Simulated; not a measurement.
We look at the reaction energy. Reaction: 3 ZnO (wurtzite) + 2 C3H9Al (gas) → Al2O3 (corundum) + 3 C2H6Zn (gas). A negative value means that the right-hand side lies lower.

Al2O3 (corundum, R-3c), 10 atoms in the cell, k-point mesh 8×8×8 on the run's own vectors.
```xyz
10
Lattice="-2.4039 4.1637 0.0000 -4.8079 0.0000 0.0000 -2.4039 1.3879 4.3742" Properties=species:S:1:pos:R:3 pbc="T T T"
Al    -2.4039     1.3879     2.4335
Al    -7.2118     4.1637     1.9407
Al    -4.8079     2.7758     4.1278
Al    -4.8079     2.7758     0.2464
O     -3.8759     1.3879     1.0936
O     -5.7399     4.1637     3.2807
O     -6.4759     2.6626     1.0936
O     -3.1399     2.8890     3.2807
O     -4.0719     4.2769     1.0936
O     -5.5438     1.2747     3.2807
```

ZnO (wurtzite, P6₃mc), 4 atoms in the cell, k-point mesh 12×12×8 on the run's own vectors.
```yaml
crystal:
  lattice:
    - [3.27991, 0.00000, 0.00000]
    - [-1.63996, 2.84049, 0.00000]
    - [0.00000, 0.00000, 5.29421]
  atoms:
    - { symbol: Zn, position: [0.66667, 0.33333, 0.50062] }
    - { symbol: Zn, position: [0.33333, 0.66667, 0.00062] }
    - { symbol: O, position: [0.66667, 0.33333, 0.87969] }
    - { symbol: O, position: [0.33333, 0.66667, 0.37969] }
```

An isolated C2H6Zn molecule (singlet) in a box of 16 × 13 × 14 Å.
```xyz
9

C      1.9286    -0.0855     0.0373
Zn     0.0000     0.0004    -0.0006
C     -1.9286     0.0861    -0.0384
H      2.3170    -0.6618    -0.8145
H      2.3716     0.9196    -0.0068
H      2.2829    -0.5685     0.9591
H     -2.3604    -0.3688     0.8644
H     -2.3325    -0.4485    -0.9100
H     -2.2786     1.1269    -0.0905
```

An isolated C3H9Al molecule (singlet) in a box of 16 × 16 × 14 Å.
```xyz
13

C     -0.5570     1.8549     0.2000
Al    -0.0030    -0.0230    -0.0025
C      1.9176    -0.4506    -0.0445
C     -1.3656    -1.4336    -0.1587
H     -0.1557     2.4777    -0.6155
H     -0.1601     2.2880     1.1322
H     -1.6479     1.9883     0.2118
H      2.4238     0.0749    -0.8702
H      2.1216    -1.5242    -0.1608
H      2.4196    -0.1153     0.8773
H     -0.9433    -2.4422    -0.2672
H     -2.0230    -1.2527    -1.0245
H     -2.0269    -1.4423     0.7228
```

All numbers come from an electronic-structure code, plane waves with PAW, its PAW set soft_1, cutoff 420 eV. The structures are at rest with PBE; other levels are single points on them. HSE06 runs on coarser k-point meshes, mended by the PBE difference between the two meshes. Neutral cells; Fermi-Dirac smearing of at most 0.05 eV in the solids, energies taken to zero width. The lattices are those relaxed with PBE, so at other levels the solids can be strained, which adds to the spread. A dispersion term (D3(BJ), or D4 for r2SCAN) was computed beside these levels and is taken off wherever the name lacks it. Static lattices, no vibrational contributions. The structures are the rest points that the relaxations reached, not proven lowest.

### Question
Predict the value from PBE.

### Answer
-4.55 eV, for 3 ZnO (wurtzite) + 2 C3H9Al (gas) → Al2O3 (corundum) + 3 C2H6Zn (gas).

### Question
How does the value move with the functional?

### Answer
| Level | value (eV) | less PBE |
|---|---|---|
| HSE06 | -4.45 | 0.10 |

The levels span 0.10 eV, from PBE (-4.55) to HSE06 (-4.45).
